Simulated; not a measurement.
Base system: BeSe in the zinc blende structure (space group F-43m, No. 216; a = 5.162 Å).

All numbers come from r2SCAN/PAW, no SOC.

Base values:

- Pressure: 0.00 GPa
- Hole mass: 0.25, 0.48, 0.48 mₑ (at Γ)
- Valley order: X along ⟨100⟩ 3.12 eV; L along ⟨111⟩ 4.90 eV; Γ 5.04 eV

One thing is altered: the cell is scaled by 1.0535 in all directions; the atoms relax in the strained cell.

Estimate the effect on the energy relative to the base, pressure, hole mass and valley order.

The energy goes up by 95 meV/atom; the pressure goes from zero to -9.21 GPa; the hole mass (degenerate bands, along [100]) changes from 0.25, 0.48, 0.48 mₑ (at Γ) to 0.23, 0.58, 0.58 mₑ (at Γ); the valley order (the lowest conduction-band minima on the path, energy above the VBM, named in the base's zone) goes from X along ⟨100⟩ 3.12 eV; L along ⟨111⟩ 4.90 eV; Γ 5.04 eV to X along ⟨100⟩ 3.39 eV; Γ 3.88 eV; L along ⟨111⟩ 4.34 eV.

The levels and masses belong to the bands next to the band gap. Masses are band curvatures over ±0.01 Å⁻¹ around the edge. Whether these cells are dynamically stable was not tested.
